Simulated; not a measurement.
The reference is Ni in the fcc (Cu type) structure (space group Fm-3m, No. 225; a = 3.521 Å; ferromagnetic; relaxed with 0.1 eV smearing). Axes: x, y, z lie along the cube axes.

Calculations: plane-wave PAW DFT at the PBE level (unnamed code 420 eV), without spin-orbit coupling, earlier PAW set.

Base values:

```
Quantity                           Result
-----------------------------  ----------
Shortest interatomic distance  4.705 bohr
```

One thing is altered: tensile biaxial strain of 2.50 % in the plane normal to [001], as in epitaxy on a mismatched substrate; the out-of-plane cell vector and the atoms relax.

Q: Estimate the effect on the shortest interatomic distance.

A: The shortest interatomic distance falls by 0.009 bohr (4.705 bohr → 4.696 bohr).

Q: How does this affect the ratio −ε⊥/ε∥?

A: The ratio −ε⊥/ε∥ amounts to 1.19.

Q: What does the calculation give for the energy relative to the base after the change?

A: The energy grows by 9.4 meV/atom.

The magnetic state is the one reached from the starting moments; the real material's order can differ, and small cells can't hold many antiferromagnetic ones. No phonon test of stability was made.
